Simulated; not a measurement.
Mg2FeH6: pressure series

Consider Mg$_{2}$FeH$_{6}$ (space group Fm-3m, No. 225; a = 6.359 Å; non-magnetic).

Cell and atoms are relaxed at each pressure.

All numbers come from r2SCAN (PAW; 500 eV plane waves; without spin-orbit coupling).

| change | electron mass | band gap | lattice parameter a | width of the top valence band |
|---|---|---|---|---|
| base | 2.7 mₑ along k, 0.68 mₑ across (at X) | 2.48 eV | 12.017 bohr | 0.73 eV |
| pressure −2 GPa | 2.6 mₑ along k, 0.68 mₑ across (at X) | 2.45 eV | 12.115 bohr | 0.71 eV |
| pressure −1 GPa | 2.6 mₑ along k, 0.68 mₑ across (at X) | 2.47 eV | 12.065 bohr | 0.72 eV |
| pressure 1.8 GPa | 2.7 mₑ along k, 0.69 mₑ across (at X) | 2.50 eV | 11.936 bohr | 0.75 eV |
| pressure 4.2 GPa | 2.8 mₑ along k, 0.69 mₑ across (at X) | 2.52 eV | 11.837 bohr | 0.77 eV |
| pressure 9 GPa | 2.9 mₑ along k, 0.69 mₑ across (at X) | 2.56 eV | 11.666 bohr | 0.81 eV |
| pressure 18 GPa | 2.5 mₑ along k, 0.67 mₑ across (at X) | 2.63 eV | 11.405 bohr | 0.87 eV |
| pressure 30 GPa | – | 2.70 eV | 11.137 bohr | 0.94 eV |
| pressure 45 GPa | 2.3 mₑ along k, 0.69 mₑ across (at X) | 2.78 eV | 10.875 bohr | 1.01 eV |
| pressure 60 GPa | – | 2.84 eV | 10.666 bohr | 1.07 eV |

Load acts through the strain it causes; cell and atoms are relaxed under it. Effective masses come from finite differences of ±0.01 Å⁻¹. Along k means along the line from Γ to the band edge. Stability against distortions was not tested. No other phases were tried under pressure. Starting moments died away, wholly or in part, for the base; another magnetic solution may exist. The final runs are not spin-polarised.
